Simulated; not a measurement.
Cl on the 1x1 (0001) surface of hcp Ru, one in a 1x1 cell, energies for each (6.4 Å²). Energies are against ½ Cl2(g), without zero-point or thermal terms; each row is named by its start.

These are PBE (plane waves to 420 eV, PAW) values and carry that method's errors.

Set-up: 5 atoms, 6.3 Å thick at the start under the adsorbate (thin: gaps and levels are the slab's own); mesh 12x12x1; 0.1 eV smearing; dipole correction on; 2 atoms held, the rest relaxed; each run with such symmetry as its start has; no spin, no spin-orbit, no U, no dispersion correction.

A negative adsorption energy means that the adsorbate is more stable on the surface than in its reference. Starts that drift may end in the same place. Heights count from the host atoms within 0.3 Å of the top one.

```csv
starting site,E_ads (eV),height (Å),nearest host atom (Å),bonded to,Δ work function (eV),lateral drift (Å)
top Ru,-0.62,2.26,Ru 2.26,Ru,0.20,0.0
hollow Ru-Ru-Ru,-0.27,1.99,Ru 2.53,3 Ru,-0.20,0.0
hollow Ru-Ru-Ru over Ru at depth 2.1 Å,-0.22,[?],Ru 2.55,3 Ru,-0.16,0.0
bridge Ru-Ru (span 2.7 Å),-0.27,1.99,Ru 2.53,3 Ru,-0.20,0.8
```

### Question
Complete the blanks.

### Answer

- hollow Ru-Ru-Ru over Ru at depth 2.1 Å, height (Å): 2.01
